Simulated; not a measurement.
Base system: PbS in the rock salt structure (space group Fm-3m, No. 225).

```
CELL_PARAMETERS angstrom
      0.00000     3.00445     3.00445
      3.00445     0.00000     3.00445
      3.00445     3.00445     0.00000
ATOMIC_POSITIONS crystal
  Pb 0.00000 0.00000 0.00000
  S  0.50000 0.50000 0.50000
```

Cartesian axes are those of the cell as printed.

Level of theory: PBE (plane waves to 420 eV, PAW, without spin-orbit coupling).

For the base:

The band gap is 0.49 eV.

The change: a pure shear with ε_xy = ε_yx = 0.0029; the atoms relax in the strained cell.

Task: Predict the new band gap.

Result: The band gap shrinks by 0.025 eV to 0.47 eV.

Spin-orbit coupling, missing from the scalar runs, can matter with Pb. Stability against distortions was not tested.

The program is an electronic-structure code.
